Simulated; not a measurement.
# YN: response to strain

Consider YN in the rock salt structure (space group Fm-3m, No. 225; a = 4.9060 Å). Axes: x, y, z lie along the cube axes.

Strains are applied to the cell and any free atomic positions relax.

Computed with PBE/PAW, without spin-orbit coupling, earlier PAW set.

Candidates:
(a) isotropic strain −2.24 %
(b) uniaxial strain ε_xx = +1.57 %
(c) isotropic strain +2.04 %
(d) uniaxial strain ε_xx = +2.13 %
(e) uniaxial strain ε_yy = +2.49 %

Notes on the quantities. energy relative to the base: free energy F.

### Question
Order them by energy relative to the base, highest first.

### Answer
(a) isotropic strain −2.24 % (+36 meV/atom), (c) isotropic strain +2.04 % (+26 meV/atom), (e) uniaxial strain ε_yy = +2.49 % (+8.1 meV/atom), (d) uniaxial strain ε_xx = +2.13 % (+6.0 meV/atom), (b) uniaxial strain ε_xx = +1.57 % (+3.3 meV/atom)

Stability against distortions was not tested.
